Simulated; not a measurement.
Pd interstitial in silicon

Method: PBE, PAW (plane waves to 420 eV). Cell: 64 sites, 2×2×2; final energies on a 2×2×2 shifted mesh. Site at the start: void with 4Si nearest. Charged cells carry a point-charge image correction with potential alignment at far atoms. Dielectric constants: PBE linear response of the host. Host gap at this level: 0.61 eV. These values are not converged in cell size to better than tenths of an eV. Levels are measured in PBE's own, too narrow, gap. Spin–orbit coupling is left out. Each state is the lowest found from its start.

Formation energies E_f are given with the Fermi level at the valence-band maximum. Chemical conditions: host crystal and elements as references (Δμ(Pd) = 0.00 eV; Pd taken from its element, since no compound that bounds it was computed at this level; only phases computed here count, gases as isolated molecules at 0 K). Reference phases: Pd: fcc Pd.

The name describes the start; the neighbours show where the added atom ended.

```tsv
charge	moment (μB)	point group	largest move off a lattice site (Å)	neighbours of the added atom at the end (Å)	image correction with alignment (eV)	E_f, host crystal and elements as references (eV)
+2†	not spin-polarised	–	0.17	Si 2.40, Si 2.40, Si 2.40, Si 2.47, Si 2.48, Si 2.48, Si 3.03	0.90	–
+1†	quenched	–	0.17	Si 2.40, Si 2.40, Si 2.41, Si 2.51, Si 2.53, Si 2.53, Si 2.84	0.36	–
0	not spin-polarised	Td	0.11	Si 2.47, Si 2.47, Si 2.47, Si 2.47 (next shell: Si at 2.75)	0.00	0.61
```

† Not settled in this cell, so no level is given: charge +2: a level filled in part, carriers not clearly localised, level within 0.1 eV of a band edge or past it; charge +1: a level filled in part, carriers not clearly localised, level within 0.1 eV of a band edge or past it.

Point groups are those of the whole cell at tolerances of 0.03 and 0.1 Å ("near" where only the looser one holds); none is given for unsettled states.

Starting moments that weren't kept: charge +1 began with 1 μB and ended with 0.0.

No other site or start that was run ended lower by more than 0.1 eV.
